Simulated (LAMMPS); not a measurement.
Symmetric tilt boundaries about [1-10] in Cu3Au (L1_2) at 0 K, each the lowest of many starting structures.

Computed with classical force field (static), pair style eam, the elements' _u3.eam files (universal-3 set of Foiles, Baskes and Daw); code LAMMPS.

```
rotation (°)      energy   Σ  excess volume  plane
------------  ----------  --  -------------  -----
38.9          0.465 J/m²   9         0.09 Å  (114)
70.5          0.405 J/m²   3         0.07 Å  (112)
130           0.511 J/m²  11         0.18 Å  (332)
```

Caution (rows 38.9 and 130): the lowest energy was reached by only one start, so a lower structure may have been missed.
